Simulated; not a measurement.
**One base run on SiO2 (C222_1, 12 atoms in the cell) and variants with one or two settings moved**

```yaml
crystal:
  lattice:
    - [2.48693, -4.50315, 0.00000]
    - [2.48693, 4.50315, 0.00000]
    - [0.00000, 0.00000, 8.13569]
  atoms:
    - { symbol: Si, position: [0.42524, 0.75950, 0.56264] }
    - { symbol: Si, position: [0.57476, 0.24050, 0.06264] }
    - { symbol: Si, position: [0.75950, 0.42524, 0.43736] }
    - { symbol: Si, position: [0.24050, 0.57476, 0.93736] }
    - { symbol: O, position: [0.12525, 0.64033, 0.45157] }
    - { symbol: O, position: [0.87475, 0.35967, 0.95157] }
    - { symbol: O, position: [0.64033, 0.12525, 0.54843] }
    - { symbol: O, position: [0.35967, 0.87475, 0.04843] }
    - { symbol: O, position: [0.67027, 0.32973, 0.25000] }
    - { symbol: O, position: [0.32973, 0.67027, 0.75000] }
    - { symbol: O, position: [0.38920, 0.38920, 0.00000] }
    - { symbol: O, position: [0.61080, 0.61080, 0.50000] }
```

Base run A: PBE0, default PAW files made with PBE run with an electronic-structure code, self-consistent single point.

Its settings: basis.ecutwfc = 420 eV; kpoints.mp_grid.grid = 4 4 2; hamiltonian.xc = pbe0; hamiltonian.pseudopotentials = {kind: paw} (the program's default PAW files); scf.occupations.method = fixed.

The starting cell comes from a database of computed structures (which also holds hypothetical and non-ambient phases and stackings), without a prior relaxation at this level. Its lattice was rescaled by a random factor within 2.5 % of one. In the base run, with a pressure of about 3 GPa the cell is away from its equilibrium volume at this level. The program's pressure includes its estimate of the finite-basis (Pulay) stress.

ΔF is the free energy per atom less that of run A. A dash stands where there is no value to compare (another energy zero or no entropy term, no result, no spin, no clean gap, or a mesh too coarse for one). Total energies depend on the potentials, the functional and any Hubbard or dispersion term, so they are compared only between runs that share all of them.

```tsv
run	change	ΔF (meV/atom)	pressure (GPa)	largest force (eV/Å)	gap on the mesh (eV)	k-points
A	base	0.00	3.18	0.159	8.119	14
B	hamiltonian.xc: pbe0 → pbesol [PBEsol]	–	5.35	0.358	5.643	14
C	hamiltonian.xc: pbe0 → hse06 [HSE06]	–	3.26	0.165	7.352	14
D	kpoints.mp_grid.shift: default → 0.5 0.5 0.5	-0.04	3.18	0.159	8.612	6
E	scf.convergence.dr2_threshold: default (1e-07 eV) → 0.001 eV	0.00	3.18	0.159	8.119	14
F	scf.mixing.algorithm: default (the program chose MSR1) → broyden; scf.mixing.beta: default → 0.3	0.00	3.18	0.159	8.119	14
```

Run B against A: The pressure goes from 3.18 to 5.35 GPa, the largest force goes from 0.159 to 0.358 eV/Å and the gap on the mesh goes from 8.119 to 5.643 eV.

Run D against A: The larger gap on the mesh is an effect of sampling, since the shifted mesh leaves out Γ and reads the bands at other k-points.

Run F against A: The free energy hardly moves (within 1 meV/atom), the pressure stays at 3.18 GPa, the largest force stays at 0.159 eV/Å and the gap on the mesh stays at 8.119 eV.

Keys are those of the program.
